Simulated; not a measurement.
For CdCO₃ (R-3c, No. 167), PBE (PAW) gives:

```
Quantity                     Result
-------------------  --------------
lattice parameter a         4.998 Å
lattice parameter c        16.635 Å
formation enthalpy   -1.350 eV/atom
```

Q: What does r²SCAN (plane waves, PAW) give for the same quantities?

A: 
- lattice constant a: 4.943 Å (decreases by 1.1 %)
- lattice parameter c: 16.298 Å (drops by 2.0 %)
- formation enthalpy: -1.508 eV/atom (moves by -0.158 eV/atom)

For comparison: formation enthalpy -1.556 eV/atom (measured, 298 K, copied from a table, unchecked, no zero-point or thermal correction; as tabulated in the CRC Handbook).

Changes are worked out from the printed values.

Unless a cell is named, each level is at its own relaxed cell (PBE 12.00, r²SCAN 11.50 Å³/atom).

The program's density-functional and Hartree–Fock values are scalar-relativistic unless marked +SOC, with PAW data made under PBE.
